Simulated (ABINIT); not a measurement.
## Input and output of a self-consistent single point for SrAlGe (P-6m2, 3 atoms in the cell) (ABINIT)

Method: PBEsol, norm-conserving pseudopotentials (PseudoDojo nc-sr-04 PBEsol standard) (plane waves; ABINIT).

Input as run:

```
# SrAlGe, PseudoDojo nc-sr-04 PBEsol standard
pp_dirpath "./"
pseudos "Sr.upf, Al.upf, Ge.upf"
acell 4.2965197299 4.2965197299 4.7790200000 Angstrom
rprim
         1.0000000000    0.0000000146    0.0000000000
        -0.5000000126    0.8660253965    0.0000000000
         0.0000000000    0.0000000000    1.0000000000
natom 3
ntypat 3
znucl 38 13 32
typat 1 2 3
xred
         0.0000000000    0.0000000000    0.0000000000
         0.6666666667    0.3333333333    0.5000000000
         0.3333333333    0.6666666667    0.5000000000
ecut 1061 eV
occopt 3
tsmear 0.05 eV
nband 19
kptopt 1
ngkpt 6 6 5
nshiftk 1
shiftk 0 0 0
nstep 100
toldfe 1.0e-09
prtwf 0
prtden 0
prtvol 1
```

Output (repeated stretches shortened):

```
 Symmetries : space group P-6 m 2 (#187); Bravais hP (primitive hexag.)

 -outvars: echo values of preprocessed input variables --------
            acell      8.1192456141E+00  8.1192456141E+00  9.0310389836E+00 Bohr
             ecut      3.89910342E+01 Hartree
              ixc     -116133
         kptrlatt        6    0    0      0    6    0      0    0    5
          kptrlen      4.51551949E+01
            natom           3
            nband          19
            ngfft          48      48      54
             nkpt          21
            nstep         100
             nsym          12
           ntypat           3
           occopt           3
            rprim      1.0000000000E+00  1.4600000000E-08  0.0000000000E+00
                      -5.0000001260E-01  8.6602539650E-01  0.0000000000E+00
                       0.0000000000E+00  0.0000000000E+00  1.0000000000E+00
          spgroup         187
           toldfe      1.00000000E-09 Hartree
           tsmear      1.83746627E-03 Hartree
            typat      1  2  3
             xred      0.0000000000E+00  0.0000000000E+00  0.0000000000E+00
                       6.6666666667E-01  3.3333333333E-01  5.0000000000E-01
                       3.3333333333E-01  6.6666666667E-01  5.0000000000E-01
            znucl       38.00000   13.00000   32.00000

== DATASET  1 ==================================================================

 Real(R)+Recip(G) space primitive vectors, cartesian coordinates (Bohr,Bohr^-1):
 R(1)=  8.1192456  0.0000001  0.0000000  G(1)=  0.1231642  0.0711089  0.0000000
 R(2)= -4.0596229  7.0314729  0.0000000  G(2)= -0.0000000  0.1422177  0.0000000
 R(3)=  0.0000000  0.0000000  9.0310390  G(3)=  0.0000000  0.0000000  0.1107292
 Unit cell volume ucvol=  5.1558433E+02 bohr^3
 Angles (23,13,12)=  9.00000000E+01  9.00000000E+01  1.20000000E+02 degrees

 getcut: wavevector=  0.0000  0.0000  0.0000  ngfft=  48  48  54
         ecut(hartree)=     38.991   => boxcut(ratio)=   2.10319

12 -116133 2 -1 1834                          pspcod,pspxc,lmax,lloc,mmax
     nproj     2     2     2

12 -116133 2 -1 1876                          pspcod,pspxc,lmax,lloc,mmax
     nproj     2     2     2

12 -116133 2 -1 1560                          pspcod,pspxc,lmax,lloc,mmax
     nproj     2     2     2

   1.18846221E+03                                ecore*ucvol(ha*bohr**3)

_setup2: Arith. and geom. avg. npw (full set) are    5997.406    5997.396

--- !BeginCycle
solver: {iscf: 7, nstep: 100, nline: 4, wfoptalg: 0, }
tolerances: {toldfe: 1.00E-09, }
...

     iter   Etot(hartree)      deltaE(h)  residm     vres2
 ETOT  1  -124.01093786680    -1.240E+02 1.052E+00 3.945E+02
 ETOT  2  -125.65499694082    -1.644E+00 5.697E-02 9.828E+02
 ETOT  3  -125.74877531870    -9.378E-02 6.045E-03 2.274E+02
 ETOT  4  -125.77387161807    -2.510E-02 3.421E-03 1.465E+01
 ETOT  5  -125.77554275377    -1.671E-03 1.436E-03 1.128E-01
 ETOT  6  -125.77555393339    -1.118E-05 1.272E-03 5.354E-03
 ETOT  7  -125.77555452154    -5.881E-07 6.240E-04 2.038E-04
 ETOT  8  -125.77555454544    -2.390E-08 6.611E-04 3.466E-06
 ETOT  9  -125.77555454580    -3.673E-10 3.339E-04 5.684E-07
 ETOT 10  -125.77555454588    -7.168E-11 2.902E-04 9.854E-11

 At SCF step   10, etot is converged :
  for the second time, diff in etot=  7.168E-11 < toldfe=  1.000E-09

 Cartesian components of stress tensor (hartree/bohr^3)
  sigma(1 1)=  2.66625951E-05  sigma(3 2)=  0.00000000E+00
  sigma(2 2)=  2.66625949E-05  sigma(3 1)=  0.00000000E+00
  sigma(3 3)=  6.88835609E-05  sigma(2 1)= -2.28350658E-13

 ----iterations are completed or convergence reached----

 reduced coordinates (array xred) for    3 atoms
       0.000000000000      0.000000000000      0.000000000000
       0.666666666667      0.333333333333      0.500000000000
       0.333333333333      0.666666666667      0.500000000000
 cartesian forces (eV/Angstrom) at end:
    1      0.00000000000000    -0.00000000000000    -0.00000000000000
    2      0.00000000000000     0.00000000000000    -0.00000000000000
    3     -0.00000000000000     0.00000000000000    -0.00000000000000
 frms,max,avg= 1.6501355E-26 3.5243854E-26   0.000E+00  0.000E+00  0.000E+00 e/A
 length scales=  8.119245614051  8.119245614051  9.031038983583 bohr
              =  4.296519729900  4.296519729900  4.779020000000 angstroms
 Fermi (or HOMO) energy (hartree) =   0.21455   Average Vxc (hartree)=  -0.35222
 Eigenvalues (hartree) for nkpt=  21  k points:
 kpt#   1, nband= 19, wtk=  0.00556, kpt=  0.0000  0.0000  0.0000 (reduced coord)
  -1.08288   -0.67777   -0.67777   -0.67556   -0.67550   -0.67550   -0.42550   -0.42028
  -0.42028   -0.16085    0.15344    0.16903    0.16903    0.19171    0.23582    0.31451
   0.31451    0.36938    0.37869
      occupation numbers for kpt#   1
   2.00000    2.00000    2.00000    2.00000    2.00000    2.00000    2.00000    2.00000
   2.00000    2.00000    2.00000    2.00000    2.00000    1.99999    0.00002    0.00000
   0.00000    0.00000    0.00000
 prteigrs : prtvol=0 or 1, do not print more k-points.

--- !EnergyTerms
comment             : Components of total free energy in Hartree
kinetic             :  7.69342400991643E+01
hartree             :  3.69019152759266E+01
xc                  : -3.09813367181198E+01
Ewald energy        : -7.10264447787658E+01
psp_core            :  2.30507823917934E+00
local_psp           : -9.83340258668857E+01
non_local_psp       : -4.15743132596102E+01
internal            : -1.25774887009111E+02
'-kT*entropy'       : -6.67536765298468E-04
total_energy        : -1.25775554545877E+02
total_energy_eV     : -3.42252689495221E+03
band_energy         : -1.09019515883708E+01
...

-Cartesian components of stress tensor (GPa)         [Pressure= -1.1985E+00 GPa]
- sigma(1 1)=  7.84440498E-01  sigma(3 2)=  0.00000000E+00
- sigma(2 2)=  7.84440493E-01  sigma(3 1)=  0.00000000E+00
- sigma(3 3)=  2.02662399E+00  sigma(2 1)= -6.71830717E-09

 Calculation completed.
```

The run converged in 10 iterations.

The starting cell comes from a database of computed structures (which also holds hypothetical and non-ambient phases and stackings), without a prior relaxation at this level.

Cost on one core of a shared machine: roughly 60 s.
